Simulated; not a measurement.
# Unnamed-code run on MoSi₂ (I4/mmm, 3 atoms in the cell): self-consistent single point

Method: PBE, PAW files (plane waves; the unnamed code).

This input was run:

Unnamed-code input:
```yaml
# MoSi2
crystal:
  lattice:
    - [-1.58269000, 1.58269000, 3.87044200]
    - [1.58269000, -1.58269000, 3.87044200]
    - [1.58269000, 1.58269000, -3.87044200]
  atoms:
    - { symbol: Si, position_ang: [-0.00000000, 0.00000000, 5.14768786] }
    - { symbol: Si, position_ang: [-0.00000000, 0.00000000, 2.59319614] }
    - { symbol: Mo, position_ang: [0.00000000, 0.00000000, 0.00000000] }
basis:
  ecutwfc: 420.0
kpoints:
  mp_grid:
    grid: [10, 10, 10]
hamiltonian:
  xc: pbe
  pseudopotentials:
    paw: { folder: ./paw }
    kind: paw
scf:
  occupations:
    method: gaussian
    width: 0.2
output:
  forces: true
  eigenvalues: true
  stress: true
```

Log, with long lists cut:

```
Pseudopotentials: kind: paw
Pseudopotential: Si, paw, valence charge 4
Pseudopotential: Mo, paw, valence charge 14
Crystal: 3 atoms, lattice volume = 38.780 Å³
Basis set: ecut = 420 eV, 761 PW (Γ), exchange–correlation on 60×60×60 points (8 copies of the dense FFT grid, shifted against one another)
Bands: 15, of which v1, the nominal top of the filled ones, is band 11 counted from 1 (10 counted from 0)
Symmetry: 16 space group operations
Space group: I4/mmm (ITA 139), of the structure as read, at distance tolerance 3.4e-5 Å
k-points: 102 of 1000
Initial density: superposition of atomic densities (chi_scale 0.1, normalization cell, long waves kept (reshape's long-wave potential 0.00 eV rms))
Initial wavefunctions: pseudopotential atomic-orbital guess
Eigensolver: davidson
Functional: x = pbe(κ = 0.804, μ = 0.2195149727645171), c = pbe(β = 0.06672455060314922)
SCF iter   1: F=—  HF=-6230.258545 eV  |F-HF|=—  |Δ(HF+E_count)|=         —  Δρ=9.24e-2  dr2=4.92e0  ethr=3.10e-3  ⟨swp⟩=5.3  Hψ=8798  notcnv=0
all-band conjugate gradients solve this SCF's bands
preconditioner: auto → Kerker (q_TF=auto, 2.482 Å⁻¹)
SCF iter   2: F=—  HF=-6229.150442 eV  |F-HF|=—  |Δ(HF+E_count)|=    1.11e0  Δρ=3.19e-2  dr2=2.90e-1  ethr=3.10e-3  ⟨swp⟩=2.2  Hψ=3795  notcnv=0
SCF iter   3: F=—  HF=-6229.105820 eV  |F-HF|=—  |Δ(HF+E_count)|=   4.46e-2  Δρ=1.49e-2  dr2=6.08e-2  ethr=1.32e-3  ⟨swp⟩=2.2  Hψ=2207  notcnv=0
SCF iter   4: F=—  HF=-6229.096394 eV  |F-HF|=—  |Δ(HF+E_count)|=   9.43e-3  Δρ=2.48e-3  dr2=2.48e-3  ethr=2.77e-4  ⟨swp⟩=2.5  Hψ=2234  notcnv=0
SCF iter   5: F=—  HF=-6229.095779 eV  |F-HF|=—  |Δ(HF+E_count)|=   6.15e-4  Δρ=3.24e-4  dr2=7.15e-5  ethr=1.13e-5  ⟨swp⟩=2.8  Hψ=2524  notcnv=0
SCF iter   6: F=—  HF=-6229.095773 eV  |F-HF|=—  |Δ(HF+E_count)|=   5.55e-6  Δρ=3.45e-5  dr2=6.67e-7  ethr=3.25e-7  ⟨swp⟩=2.2  Hψ=1947  notcnv=0
SCF iter   7: F=-6229.095773 eV  HF=-6229.095773 eV  |F-HF|=5.18e-9  |Δ(HF+E_count)|=   1.04e-7  Δρ=5.24e-6  dr2=1.18e-8  ethr=4.55e-10  ⟨swp⟩=6.0  Hψ=7419  notcnv=0
SCF 1 converged in 7 iterations: F = -6229.095773 eV  dr2 = 1.18e-8
SCF converged after 7 iterations
Free energy (F): -6229.095773 eV
Harris-Foulkes:  -6229.095773 eV  (|F-HF|=5.18e-9)
Internal energy: -6229.090223 eV  (E = F + TS)
E sigma→0 (E₀):  -6229.092998 eV
Entropy (-TS):   -0.005550 eV (-1.850 meV/atom)
Fermi energy:    16.618082 eV
--- Per-component energies (eV) ---
  E_band       = -33.189204
  E_kinetic    = 515.871111
  E_local      = -1104.088599  (includes V_loc(G=0)·N_el)
  E_nonlocal   = 193.027795
  E_hartree    = 424.156820
  E_xc         = -294.736826
  E_vxc        = -322.863972  (∫ρ·V_xc dr)
  E_paw        = -4235.399839  (= ΣΔE_a)
  E_vpaw       = -163.446697  (= ΣTr[D̂ρ^β])
  E_aug_tail   = 0.000136  (compensation charges beyond the density's cutoff)
  E_ewald      = -1727.920822
  E_smearing   = -0.005550  (= −TS)
  E_closure    = -0.000000  (closes the sum)
  Σ components = -6229.095773   (vs F -6229.095773, Δ=0.00e0)
--- Forces (eV/Å), atoms counted from 1 ---
  atom   1  Si     0.00000000    -0.00000000     0.09448488
  atom   2  Si     0.00000000    -0.00000000    -0.09448488
  atom   3  Mo     0.00000000     0.00000000     0.00000000
  max |Σ_I F_I| component: 9.71e-17 eV/Å
--- Stress (GPa, compression-positive) ---
       10.834363       0.000000       0.000000
        0.000000      10.834363       0.000000
        0.000000       0.000000      12.630331
  P = ⅓ Tr σ = 11.4330 GPa (114.330 kbar)
  The stress holds the Pulay correction. Without it, at fixed plane waves, as pw.x and ABINIT print it: P = 11.4077 GPa
--- Band table (eV; the first three rows and the last of 102) ---
  k-point 0: bands = ["-44.0180", "-18.1929", "-18.0946", "-18.0946", "2.9453", "10.0344", "13.3169", "13.4314", "13.9226", "13.9226", "17.0298", "19.7196", "20.0292", "20.2703", "20.2703"]
  k-point 1: bands = ["-44.0139", "-18.1874", "-18.1223", "-18.1182", "3.2633", "10.3130", "12.3984", "13.1747", "13.5310", "14.9145", "15.9251", "19.3007", "20.0946", "20.2818", "20.4219"]
  k-point 2: bands = ["-44.0031", "-18.1907", "-18.1797", "-18.1731", "4.1675", "10.8824", "11.6218", "11.8381", "13.8520", "14.1940", "15.3023", "19.2837", "20.1791", "20.5282", "20.5860"]
  k-point 101: bands = ["-44.0173", "-18.2228", "-18.0967", "-18.0967", "4.9195", "6.3402", "12.9240", "14.3608", "16.0462", "16.0462", "16.1675", "16.1675", "17.1757", "21.5713", "22.2303"]
```

The run converged in 7 iterations.

The starting cell has typed, rounded lattice constants, without a prior relaxation at this level. Its lattice was rescaled by a random factor within 2.5 % of one. Spin polarisation is off. With a pressure of about 11 GPa the cell is away from its equilibrium volume at this level. The unnamed code's pressure includes its estimate of the finite-basis (Pulay) stress.
